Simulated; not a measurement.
Base system: AlNi in the CsCl type structure (space group Pm-3m, No. 221; a = 2.894 Å; relaxed with 0.1 eV smearing). Axes: x, y, z lie along the cube axes.

Structures relaxed with Kohn–Sham DFT with the PBE functional, run with PAW and 420 eV plane waves, no SOC.

Base:

Simulated powder pattern, Cu Kα, λ = 1.54184 Å (kinematic, ideal powder, no thermal factors, no anomalous dispersion; the 10 strongest lines at most, above 2 %, up to 2θ = 90°):

| 2θ (°) | I/Imax (%) | hkl |
|---|---|---|
| 30.90 | 24 | (100) |
| 44.27 | 100 | (110) |
| 54.96 | 5.7 | (111) |
| 64.40 | 15 | (200) |
| 73.13 | 6.4 | (210) |
| 81.48 | 30 | (211) |

The change: compressive biaxial strain of 1.14 % in the plane normal to [110], as in epitaxy on a mismatched substrate; the out-of-plane cell vector and the atoms relax.

**Question.** Where do the lines fall after the change?

**Answer.** 
Simulated powder pattern, Cu Kα, λ = 1.54184 Å (kinematic, ideal powder, no thermal factors, no anomalous dispersion; the 14 strongest lines at most, above 2 %, up to 2θ = 90°):

```
2θ (°)  I/Imax (%)       hkl
------  ----------  --------
30.97           24     (100)
31.27           12     (001)
43.92           26     (110)
44.59          100     (101)
44.81           25  (1 -1 0)
54.90          4.4     (111)
55.65          4.2  (1 -1 1)
64.55           15     (200)
65.23          7.5     (002)
73.96          4.7     (102)
81.21           15     (211)
82.00          7.5     (112)
82.47           15  (2 -1 1)
82.62          7.3  (1 -1 2)
```

The indices refer to the base's conventional cell; one index is shown for lines that coincide. The space group is now Cmmm (No. 65).

Each relaxation kept the symmetry of its starting cell; stability was not tested. Run without spin polarisation: AlNi.
